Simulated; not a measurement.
**One structure in several materials: (100) film, 3 layers, bare**

Level of theory: PBE (plane waves to 420 eV, PAW).

Model cells with vacuum, each cut from its own PBE crystal and relaxed in the symmetry of the start, except Li and Na, whose layers are at the ideal bulk spacing; in-plane lattice held, smallest surface cell. Spin was allowed only where a name says so.

No spin-orbit coupling.

```csv
material,work function (eV)
"Mo (bcc), spin-polarised, net moment 1.4 μB",[?]
"W (bcc), spin-polarised, net moment 0.0 μB",[?]
"Nb (bcc), spin-polarised, net moment 0.0 μB",3.65
"Ta (bcc), spin-polarised, net moment 0.0 μB",3.71
Li (bcc),2.94
"V (bcc), spin-polarised, net moment 0.0 μB",3.73
Ba (bcc),2.33
Na (bcc),2.63
"Fe (bcc), spin-polarised, net moment 8.4 μB",3.80
```

Question: Complete the blanks.

Answer: 
- Mo (bcc), spin-polarised, net moment 1.4 μB, work function (eV): 3.93
- W (bcc), spin-polarised, net moment 0.0 μB, work function (eV): 4.21
